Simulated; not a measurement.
A periodic model of amorphous Si$_{24}$O$_{46}$F$_{4}$: The frame is taken from the quench, at a set temperature of 300 K (mean kinetic temperature of the stretch 342 K), run with the CHGNet potential and a short-range wall. O and F atoms were pushed apart under 1.9 Å during the dynamics, to hinder bonds among them. The volume is set by the preparation, not predicted. It is a model cell: composition and starting density were chosen by hand, and all elements were melted together. The stretch lasted under a few ps.

```yaml
crystal:
  lattice:
    - [10.43602, 0.00000, 0.00000]
    - [0.00000, 10.43602, 0.00000]
    - [0.00000, 0.00000, 10.43602]
  atoms:
    - { symbol: Si, position: [0.69606, 0.81107, 0.12926] }
    - { symbol: Si, position: [0.28410, 0.51104, 0.82796] }
    - { symbol: Si, position: [0.48648, 0.33238, 0.70882] }
    - { symbol: Si, position: [0.71182, 0.51907, 0.68827] }
    - { symbol: Si, position: [0.71335, 0.42645, 0.97880] }
    - { symbol: Si, position: [0.43166, 0.45893, 0.08013] }
    - { symbol: Si, position: [0.87409, 0.44734, 0.47409] }
    - { symbol: Si, position: [0.83419, 0.56846, 0.20243] }
    - { symbol: Si, position: [0.11315, 0.86699, 0.50845] }
    - { symbol: Si, position: [0.00799, 0.05462, 0.91162] }
    - { symbol: Si, position: [0.10188, 0.07519, 0.33164] }
    - { symbol: Si, position: [0.22251, 0.29217, 0.17430] }
    - { symbol: Si, position: [0.09900, 0.72090, 0.26083] }
    - { symbol: Si, position: [0.87983, 0.93434, 0.66488] }
    - { symbol: Si, position: [0.84316, 0.15036, 0.46791] }
    - { symbol: Si, position: [0.64156, 0.94680, 0.35510] }
    - { symbol: Si, position: [0.47432, 0.97734, 0.13332] }
    - { symbol: Si, position: [0.18104, 0.92085, 0.09436] }
    - { symbol: Si, position: [0.16945, 0.26934, 0.88573] }
    - { symbol: Si, position: [0.29765, 0.52130, 0.31273] }
    - { symbol: Si, position: [0.61566, 0.78766, 0.59780] }
    - { symbol: Si, position: [0.31609, 0.78031, 0.68402] }
    - { symbol: Si, position: [0.80085, 0.96836, 0.93852] }
    - { symbol: Si, position: [0.60698, 0.15808, 0.92975] }
    - { symbol: O, position: [0.55242, 0.84452, 0.09071] }
    - { symbol: O, position: [0.57517, 0.44943, 0.03682] }
    - { symbol: O, position: [0.85505, 0.50548, 0.61217] }
    - { symbol: O, position: [0.67792, 0.02871, 0.87429] }
    - { symbol: O, position: [0.88799, 0.07726, 0.60088] }
    - { symbol: O, position: [0.77480, 0.82834, 0.99641] }
    - { symbol: O, position: [0.70834, 0.06672, 0.43674] }
    - { symbol: O, position: [0.00547, 0.86010, 0.62355] }
    - { symbol: O, position: [0.46894, 0.80608, 0.65477] }
    - { symbol: O, position: [0.30137, 0.21030, 0.85147] }
    - { symbol: O, position: [0.17269, 0.00500, 0.46435] }
    - { symbol: O, position: [0.38435, 0.44430, 0.72521] }
    - { symbol: O, position: [0.23101, 0.77514, 0.55819] }
    - { symbol: O, position: [0.15696, 0.77386, 0.12356] }
    - { symbol: O, position: [0.97529, 0.63600, 0.20503] }
    - { symbol: O, position: [0.04431, 0.80881, 0.38080] }
    - { symbol: O, position: [0.89368, 0.06928, 0.01828] }
    - { symbol: O, position: [0.73382, 0.52379, 0.84652] }
    - { symbol: O, position: [0.51931, 0.99174, 0.28011] }
    - { symbol: O, position: [0.20714, 0.19064, 0.29261] }
    - { symbol: O, position: [0.95503, 0.12047, 0.35908] }
    - { symbol: O, position: [0.33624, 0.52624, 0.97141] }
    - { symbol: O, position: [0.12646, 0.96134, 0.95345] }
    - { symbol: O, position: [0.81791, 0.29938, 0.47480] }
    - { symbol: O, position: [0.61950, 0.39926, 0.66018] }
    - { symbol: O, position: [0.36808, 0.31515, 0.11368] }
    - { symbol: O, position: [0.19295, 0.43001, 0.23983] }
    - { symbol: O, position: [0.41810, 0.54196, 0.21378] }
    - { symbol: O, position: [0.13678, 0.24407, 0.05504] }
    - { symbol: O, position: [0.71705, 0.26843, 0.96812] }
    - { symbol: O, position: [0.32544, 0.96952, 0.10795] }
    - { symbol: O, position: [0.53341, 0.23292, 0.81353] }
    - { symbol: O, position: [0.09425, 0.98969, 0.20719] }
    - { symbol: O, position: [0.71121, 0.66563, 0.17693] }
    - { symbol: O, position: [0.62442, 0.81678, 0.44160] }
    - { symbol: O, position: [0.91639, 0.94527, 0.82262] }
    - { symbol: O, position: [0.81502, 0.51301, 0.34791] }
    - { symbol: O, position: [0.27496, 0.65354, 0.76558] }
    - { symbol: O, position: [0.15440, 0.42273, 0.83531] }
    - { symbol: O, position: [0.22268, 0.65386, 0.33206] }
    - { symbol: O, position: [0.04155, 0.18527, 0.84654] }
    - { symbol: O, position: [0.64559, 0.64241, 0.62571] }
    - { symbol: O, position: [0.74465, 0.90748, 0.24532] }
    - { symbol: O, position: [0.52913, 0.10338, 0.05325] }
    - { symbol: O, position: [0.73605, 0.87176, 0.66909] }
    - { symbol: O, position: [0.83009, 0.47199, 0.08012] }
    - { symbol: F, position: [0.02728, 0.44092, 0.43899] }
    - { symbol: F, position: [0.43236, 0.24302, 0.60261] }
    - { symbol: F, position: [0.27922, 0.90512, 0.76266] }
    - { symbol: F, position: [0.35282, 0.48843, 0.45308] }
```

All values below come from PBE, scalar-relativistic without spin-orbit coupling (plane waves to 420 eV, PAW). Sampling: the zone centre alone; Fermi-Dirac width 0.02 eV; no spin polarisation.

Q: What static pressure (without the ions' kinetic part) does the frame have on this sampling and cutoff?

A: 1.29 GPa

Q: Give the DFT forces beside those of the CHGNet potential, and the mean absolute difference of the components.

A: 
```tsv
atom	Fx	Fy	Fz	Fx CHGNet	Fy CHGNet	Fz CHGNet
Si1	0.61	-0.84	1.20	0.69	-0.57	1.16
Si2	0.25	-0.76	-1.46	0.28	-0.11	-1.41
Si3	-0.58	-0.68	-0.44	0.18	0.33	-0.13
Si4	0.76	-0.98	1.03	0.83	-0.65	0.92
Si5	2.19	0.25	-0.76	2.17	0.51	-0.64
Si6	-3.21	-0.58	0.76	-2.77	-0.48	0.74
Si7	1.91	-1.89	-2.18	1.37	-1.79	-2.09
Si8	0.30	0.66	0.28	0.13	0.67	0.24
Si9	1.08	-0.89	-0.05	0.97	-0.85	0.05
Si10	2.73	0.00	1.29	1.95	-0.61	1.06
Si11	1.92	1.89	1.39	1.86	1.67	1.38
Si12	0.64	-0.62	-0.71	0.69	-0.55	-0.35
Si13	-0.76	-1.59	-0.03	-0.73	-1.32	-0.09
Si14	-1.24	1.09	-0.88	-1.11	0.96	-0.51
Si15	-0.59	-2.51	-0.94	-0.58	-2.62	-0.96
Si16	2.59	1.06	1.74	2.63	0.82	1.76
Si17	1.48	0.50	-1.36	1.48	0.37	-1.36
Si18	-0.96	1.75	0.03	-0.94	1.54	0.00
Si19	1.40	0.21	1.56	0.00	0.51	1.94
Si20	0.27	0.11	-0.06	0.05	0.22	-0.58
Si21	-0.62	1.24	-0.14	-0.43	1.29	-0.26
Si22	0.87	-0.37	1.25	0.91	-0.72	0.94
Si23	-0.32	-0.68	0.79	0.04	-0.52	0.78
Si24	-0.89	2.20	-0.74	-0.38	1.69	-0.22
O25	-1.98	0.71	-0.34	-2.06	0.72	-0.33
O26	-0.05	0.71	0.01	-0.11	0.73	0.09
O27	-1.47	0.78	1.57	-1.43	0.76	1.67
O28	-0.28	0.61	-0.40	-0.43	0.75	-0.61
O29	-0.13	-0.10	0.71	-0.18	0.04	0.63
O30	1.04	0.42	-0.23	1.01	0.34	-0.34
O31	0.22	0.04	-0.52	0.21	0.17	-0.48
O32	0.51	-0.64	-0.87	0.62	-0.62	-0.85
O33	0.89	0.03	-0.35	0.77	0.11	-0.33
O34	-0.54	0.18	-0.15	0.37	-0.16	-0.34
O35	-1.53	0.65	-1.21	-1.44	0.77	-1.13
O36	-0.16	0.88	1.18	-0.33	0.46	1.20
O37	-0.99	0.74	-1.18	-0.99	0.68	-1.16
O38	0.01	-0.93	0.47	-0.01	-1.01	0.52
O39	0.57	0.63	0.41	0.66	0.60	0.46
O40	-0.23	-0.46	-0.55	-0.23	-0.46	-0.65
O41	-0.72	-1.20	-0.49	-0.66	-1.20	-0.52
O42	-0.11	-1.15	0.50	-0.10	-1.27	0.47
O43	-2.30	0.96	0.43	-2.36	1.04	0.40
O44	-0.74	-0.86	0.58	-0.74	-0.75	0.63
O45	-0.24	0.26	0.78	-0.23	0.28	0.73
O46	1.51	-0.04	1.39	1.36	-0.11	1.21
O47	-0.71	0.32	0.30	-0.61	0.41	0.22
O48	0.06	0.72	0.33	0.10	0.87	0.36
O49	0.51	0.07	-0.57	0.35	-0.10	-0.55
O50	0.75	0.62	0.33	0.68	0.57	0.18
O51	-0.04	0.45	0.72	0.00	0.35	0.65
O52	0.33	-0.10	-0.04	0.28	-0.15	-0.08
O53	-0.27	0.99	-1.26	-0.18	1.06	-1.56
O54	0.19	0.05	-0.13	0.13	0.01	-0.34
O55	0.08	-0.30	0.08	0.07	-0.24	0.09
O56	1.36	-1.52	2.24	0.73	-1.58	1.93
O57	0.17	-0.98	-1.53	0.15	-0.90	-1.44
O58	0.64	-0.43	0.20	0.66	-0.47	0.28
O59	-0.50	0.44	1.31	-0.52	0.27	1.39
O60	-0.53	0.80	0.19	-0.48	0.79	0.31
O61	-0.82	0.17	-0.26	-0.76	0.16	-0.23
O62	-0.07	0.77	0.11	-0.02	0.60	0.17
O63	-0.56	-0.13	0.35	-0.44	-0.62	0.40
O64	-1.04	0.65	-0.50	-0.97	0.49	-0.42
O65	-1.02	0.20	-1.67	-0.46	0.65	-1.70
O66	0.46	-0.68	0.21	0.44	-0.79	0.16
O67	0.48	-0.59	-1.32	0.61	-0.54	-1.22
O68	0.08	-0.43	0.14	-0.07	-0.31	0.04
O69	0.07	-0.29	-0.61	-0.10	-0.31	-0.67
O70	-0.96	-0.77	-0.51	-0.99	-0.86	-0.59
F71	-1.18	0.04	0.93	-0.80	-0.01	0.79
F72	-0.18	-0.63	-1.56	-0.44	-0.99	-1.73
F73	-0.07	-0.01	0.14	-0.18	0.39	0.37
F74	-0.32	-0.24	-0.95	-0.15	-0.36	-0.45
```
(forces in eV/Å)
Mean absolute difference 0.147 eV/Å against an r.m.s. DFT component of 0.94 eV/Å.
